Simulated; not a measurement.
Cu on the 1x1 (001) surface of tetragonal MoSi2 (cut with top plane Si), one in a 2x2 cell, energies for each (41.4 Å²). Energies are against an atom of fcc Cu, without zero-point or thermal terms; each row is named by its start.

Host crystal: tetragonal MoSi2, a metal or without a clear band gap (PBE).

Calculation: PBE (plane waves to 420 eV, PAW).

Question: Which site binds most strongly?
A. top Si
B. over Mo at depth 1.2 Å
C. bridge Si-Si (span 3.2 Å)

Answer: C, bridge Si-Si (span 3.2 Å). Adsorption energies: bridge Si-Si (span 3.2 Å) 0.55 eV; over Mo at depth 1.2 Å 0.60 eV; top Si 1.39 eV.
